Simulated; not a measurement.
(SiC)4/(GaN)4 wurtzite (10-10) superlattice on GaN -1.0% (SiC held in this type, which need not be the stable form), space group Pmc2_1.

```yaml
crystal:
  lattice:
    - [3.18595, 0.00000, 0.00000]
    - [0.00000, 5.19129, 0.00000]
    - [0.00000, 0.00000, 21.80315]
  atoms:
    - { symbol: Si, position: [0.00000, 0.99336, 0.99846] }
    - { symbol: C, position: [0.00000, 0.35931, 0.00202] }
    - { symbol: Si, position: [0.50000, 0.48560, 0.03975] }
    - { symbol: C, position: [0.50000, 0.86099, 0.03656] }
    - { symbol: Si, position: [0.50000, 0.98740, 0.11947] }
    - { symbol: C, position: [0.50000, 0.36214, 0.12191] }
    - { symbol: Si, position: [0.00000, 0.48665, 0.16131] }
    - { symbol: C, position: [0.00000, 0.86184, 0.15909] }
    - { symbol: Si, position: [0.00000, 0.98665, 0.24129] }
    - { symbol: C, position: [0.00000, 0.36184, 0.24350] }
    - { symbol: Si, position: [0.50000, 0.48740, 0.28312] }
    - { symbol: C, position: [0.50000, 0.86214, 0.28068] }
    - { symbol: Si, position: [0.50000, 0.98560, 0.36284] }
    - { symbol: C, position: [0.50000, 0.36099, 0.36603] }
    - { symbol: Si, position: [0.00000, 0.49336, 0.40413] }
    - { symbol: C, position: [0.00000, 0.85931, 0.40058] }
    - { symbol: Ga, position: [0.00000, 0.00272, 0.48594] }
    - { symbol: N, position: [0.00000, 0.39088, 0.48355] }
    - { symbol: Ga, position: [0.50000, 0.51434, 0.52889] }
    - { symbol: N, position: [0.50000, 0.89169, 0.53189] }
    - { symbol: Ga, position: [0.50000, 0.01330, 0.61618] }
    - { symbol: N, position: [0.50000, 0.39164, 0.61382] }
    - { symbol: Ga, position: [0.00000, 0.51420, 0.65773] }
    - { symbol: N, position: [0.00000, 0.89195, 0.65987] }
    - { symbol: Ga, position: [0.00000, 0.01420, 0.74487] }
    - { symbol: N, position: [0.00000, 0.39195, 0.74273] }
    - { symbol: Ga, position: [0.50000, 0.51330, 0.78642] }
    - { symbol: N, position: [0.50000, 0.89164, 0.78877] }
    - { symbol: Ga, position: [0.50000, 0.01434, 0.87370] }
    - { symbol: N, position: [0.50000, 0.39169, 0.87071] }
    - { symbol: Ga, position: [0.00000, 0.50272, 0.91665] }
    - { symbol: N, position: [0.00000, 0.89088, 0.91905] }
```

Method: PBE (plane waves to 420 eV, PAW). No spin–orbit coupling; PBE gaps are too small against experiment. Its k-point mesh 8×5×1, Fermi–Dirac width 0.01 eV.

Task: List the levels next to the gap at Γ of this cell's own (folded) zone, from the top of the valence band (the table ends after a fixed count of bands, which can cut a degenerate set).

Result: 
| band | E − E_v (eV) |
|---|---|
| v4 | -0.302 |
| v3 | -0.129 |
| v2 | -0.064 |
| v1 | 0.000 |
| c1 | 1.924 |
| c2 | 2.692 |
| c3 | 3.105 |
| c4 | 3.271 |
